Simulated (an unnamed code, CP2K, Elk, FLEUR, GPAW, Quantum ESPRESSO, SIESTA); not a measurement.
**Code comparison for MnO (Fm-3m, 4 atoms in the cell)**

Self-consistent single point, at a second geometry (lattice scaled by 0.98). First geometry:

```
CELL_PARAMETERS angstrom
      4.48040     2.24020     2.24020
      2.24020     4.48040     2.24020
      2.24020     2.24020     4.48040
ATOMIC_POSITIONS crystal
  Mn 0.00000 0.00000 0.00000
  Mn 0.50000 0.50000 0.50000
  O  0.25000 0.25000 0.25000
  O  0.75000 0.75000 0.75000
```
Moments meant for the start (each program seeds them in its own way; μB, in the order of the atoms Mn Mn O O): 5.0 -5.0 0.0 0.0.

Shared settings, as the unnamed code writes them: kpoints.mp_grid.grid = 5 5 5; scf.occupations.method = fermi_dirac; scf.occupations.width = 0.05 eV. Potentials and cutoffs stand in the table.

```tsv
code	model	ΔF from the first geometry (meV/atom)	gap on the mesh (eV)	cutoff
FLEUR	PBE, all-electron FLAPW (FLEUR), scalar-relativistic valence	3.6	1.066	Kmax 4.2 1/bohr
SIESTA	GGA PBE, numerical atomic orbitals TZP, PseudoDojo PBE standard norm-conserving potentials (rewritten from UPF to PSML)	-3.6	1.178	grid 350 Ry
GPAW	PBE, GPAW PAW datasets PBE (gpaw-data 1.0.1)	9.1	0.937	900 eV
unnamed code	PBE, default PAW files	1.8	–	default
Elk	PBE, all-electron FP-LAPW, Elk's shipped species files, APW+lo basis with extra local orbitals	–	1.046	rgkmax 7.5
CP2K	PBE, GPW, DZVP-MOLOPT-SR-GTH basis, GTH-PBE potentials (GTH_POTENTIALS)	1.9	1.093	grid 600 Ry
Quantum ESPRESSO	PBE, SSSP 1.1.2 efficiency (PBE) pseudopotentials	2.4	1.028	55 Ry
```

For the unnamed code (by 0.5 GPa) the energy change implies a higher mean pressure, against the two pressures, than for the other programs: a sign of finite-basis (Pulay) stress.

A dash marks a value that a program does not give, or that is left out as unsure.

No gap is tabulated for the unnamed code: it is not read from that output, or partly filled or unconverged empty levels leave it unsure.

Gaps are read on the mesh.

On the unnamed code's run: the magnetic order is the one reached from the typed start; others were not searched systematically.

The spread over the programs that give each value: ΔF from the first geometry within 12.7 meV/atom; gap on the mesh within 0.241 eV.

SIESTA and CP2K use small atom-centred bases, whose incompleteness enters pressures, forces and empty levels differently from a plane-wave cutoff. FLEUR and Elk treat all electrons, but the usual bases taken here (sphere radii, linearisation, local orbitals, empty states) were not tested for convergence, so the values are no reference for the others. In the pressure, SIESTA (by 1.14) lies more than 1 GPa from the median of the plane-wave programs. In the gap, SIESTA (by 0.195) lies more than 0.12 eV from the median of the plane-wave programs.

The shared mesh is coarse (it stands for a supercell whose shortest vector is 16 Å), so the values are not converged in it.

The starting cell has typed, rounded lattice constants, without a prior relaxation at this level. Its lattice was rescaled by a random factor within 2.5 % of one. For this run, on top of that: lattice scaled by 0.98.

Left out of this page: ABINIT (with a known weakness of the program).

Keys are those of the unnamed code.
